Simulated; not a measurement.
Consider Au in the fcc (Cu type) structure (space group Fm-3m, No. 225; a = 4.124 Å; relaxed with 0.1 eV smearing). Axes: x, y, z lie along the cube axes.

Method: r2SCAN (plane waves to 500 eV, PAW, without spin-orbit coupling), earlier PAW set.

Base values:

```
Quantity   Result
--------  -------
Pressure  0.0 GPa
```

The change: biaxial strain +2.67 %, plane normal [001], relaxed out of plane (Cartesian); in-plane vectors clamped, the third vector and the atoms free.

### Question
How does this affect the ratio −ε⊥/ε∥ and pressure?

### Answer
The ratio −ε⊥/ε∥ amounts to 1.75; the pressure (mean of the normal stresses, compression positive) goes from zero to -0.6 GPa.

Whether these cells are dynamically stable was not tested.

The program is a code for electronic structure.
